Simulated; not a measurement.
Si on the 1x1 (111) surface of fcc Ag, one in a 1x1 cell, energies for each (7.5 Å²). Energies are against bulk silicon, per atom, without zero-point or thermal terms; each row is named by its start.

Method: PBE (plane waves to 420 eV, PAW).

Model: 4-atom Ag slab, 7.1 Å thick at the start under the adsorbate (thin: gaps and levels are the slab's own), 12x12x1 mesh, Fermi-Dirac 0.1 eV, dipole correction, 2 atoms held, the rest relaxed; each run with such symmetry as its start has; spin-polarised, no spin-orbit, no U, no dispersion correction.

A negative adsorption energy means that the adsorbate is more stable on the surface than in its reference. Heights count from the host atoms within 0.3 Å of the top one.

```csv
starting site,E_ads (eV),height (Å),nearest host atom (Å),bonded to,Δ work function (eV),lateral drift (Å),moment (μB)
top Ag,0.81,2.52,Ag 2.52,Ag,-0.03,0.0,0.0
hollow Ag-Ag-Ag over Ag at depth 2.4 Å,0.65,2.20,Ag 2.78,3 Ag,0.32,0.0,0.0
hollow Ag-Ag-Ag over Ag at depth 4.7 Å,0.65,2.20,Ag 2.78,3 Ag,0.31,0.0,0.0
bridge Ag-Ag (span 2.9 Å),0.68,2.26,Ag 2.69,2 Ag,0.24,0.0,0.0
```
